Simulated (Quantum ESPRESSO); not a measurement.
# Habitual settings against a tight run: LiF (Fm-3m, 2 atoms in the cell)

Self-consistent single point.

```
CELL_PARAMETERS angstrom
     -2.04171     0.00000     2.04171
      0.00000     2.04171     2.04171
     -2.04171     2.04171     0.00000
ATOMIC_POSITIONS crystal
  Li 0.00000 0.00000 0.00000
  F  0.50000 0.50000 0.50000
```

Method of the run: PBEsol, GBRV 1.5 ultrasoft (PBESOL) pseudopotentials (plane waves; Quantum ESPRESSO).

Base settings: ecutwfc = 40 Ry; ecutrho = 200 Ry; occupations = fixed; potentials = {Li: li_pbesol_v1.4.uspp.F.UPF, F: f_pbesol_v1.4.uspp.F.UPF}; K_POINTS = automatic 9 9 9 0 0 0; nbnd = 9; conv_thr = 1e-09 Ry; mixing_beta = 0.7.

Tight run (finer mesh or higher cutoff; not a proven limit): ecutwfc: 40 Ry → 56 Ry; ecutrho: 200 Ry → 280 Ry; conv_thr: 1e-09 Ry → 7.3e-11 Ry; K_POINTS: automatic 9 9 9 0 0 0 → automatic 13 13 13 0 0 0. It gave top of the valence band (on the code's own zero) 0.46 eV; gap on the k-point mesh 8.55 eV; pressure -3.68 GPa.

Quick runs, as changes from the base:
- A: the base itself
- B: ecutwfc: 40 Ry → 20 Ry; ecutrho: 200 Ry → 100 Ry; conv_thr: 1e-09 Ry → 7.3e-06 Ry; K_POINTS: automatic 9 9 9 0 0 0 → automatic 2 2 2 0 0 0
- C: ecutwfc: 40 Ry → 28 Ry; ecutrho: 200 Ry → 140 Ry; occupations: fixed → smearing; nbnd: 9 → default; K_POINTS: automatic 9 9 9 0 0 0 → automatic 4 4 4 0 0 0; smearing: default → methfessel-paxton; degauss: default → 0.036749 Ry
- D: ecutwfc: 40 Ry → 24 Ry; ecutrho: 200 Ry → 120 Ry; occupations: fixed → smearing; nbnd: 9 → default; K_POINTS: automatic 9 9 9 0 0 0 → automatic 3 3 3 0 0 0; smearing: default → methfessel-paxton; degauss: default → 0.0147 Ry
- E: ecutwfc: 40 Ry → 24 Ry; ecutrho: 200 Ry → 120 Ry; K_POINTS: automatic 9 9 9 0 0 0 → automatic 1 1 1 0 0 0
- F: ecutwfc: 40 Ry → 32 Ry; ecutrho: 200 Ry → 160 Ry; occupations: fixed → smearing; nbnd: 9 → default; conv_thr: 1e-09 Ry → 7.3e-05 Ry; K_POINTS: automatic 9 9 9 0 0 0 → automatic 2 2 2 1 1 1; smearing: default → fermi-dirac; degauss: default → 0.036749 Ry

Dashes: gap of F, left out as unsure on this mesh or at this smearing.

Gaps are read on each run's own mesh, which may miss the band edges.

The count of work is k-points × plane waves × bands × iterations; it is no time. 

The starting cell comes from a database of computed structures (which also holds hypothetical and non-ambient phases and stackings), without a prior relaxation at this level. In the base run, with a pressure of about -4 GPa the cell is away from its equilibrium volume at this level.

```csv
run,energy less tight (meV/atom),pressure less tight (GPa),gap on the mesh less tight (eV),count of work / tight
A,1.7,-0.40,0.001,0.25
B,2573.1,-167.20,-0.267,0.0039
C,226.3,-25.63,-0.002,0.033
D,779.2,-69.06,0.082,0.012
E,3662.8,31.17,-1.436,0.0035
F,54.6,-8.98,–,0.0048
```

Among the runs at the tight run's level, the energy misses run from 1.7 to 3662.8 meV/atom.

Left out of this page: 1 run of the series outside the window shown, repeating another row's setting, or not comparable.
